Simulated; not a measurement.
# GeF4 with two functionals, pressure 0.3 GPa

Start from GeF4 (space group I-43m, No. 217; a = 5.842 Å).

(Cell as relaxed with PBE.)

Levels (PAW, earlier PAW set): PBE (420 eV, scalar-relativistic without spin-orbit coupling); PBEsol (420 eV, scalar-relativistic without spin-orbit coupling).

Each level relaxes its own structure.

| base | PBE | PBEsol |
|---|---|---|
| volume per atom | 19.94 Å³ | 17.83 Å³ |
| lattice parameter a | 11.040 bohr | 10.637 bohr |
| band gap | 5.70 eV | 5.68 eV |

Now apply this change: a hydrostatic pressure of 0.3 GPa.

```
quantity                                   PBE  PBEsol
-----------------------------  ---------------  ------
smallest direct gap                    5.97 eV       …
gap character                  indirect, H → Γ       …
shortest interatomic distance       3.238 bohr       …
band gap                               5.59 eV       …
```

What does PBEsol give?


- smallest direct gap, PBEsol: 5.95 eV
- gap character, PBEsol: indirect, H → Γ
- shortest interatomic distance, PBEsol: 3.212 bohr
- band gap, PBEsol: 5.57 eV

PBE's smallest direct gap lies 0.014 eV above PBEsol's; PBE's shortest interatomic distance lies 0.0253 bohr above PBEsol's (0.8 %); PBE's band gap lies 0.02 eV above PBEsol's; the two agree on the gap character. Neither level is exact; PBEsol is the comparison here, not a measurement.

Load acts through the strain it causes; cell and atoms are relaxed under it. Stability against distortions was not tested.
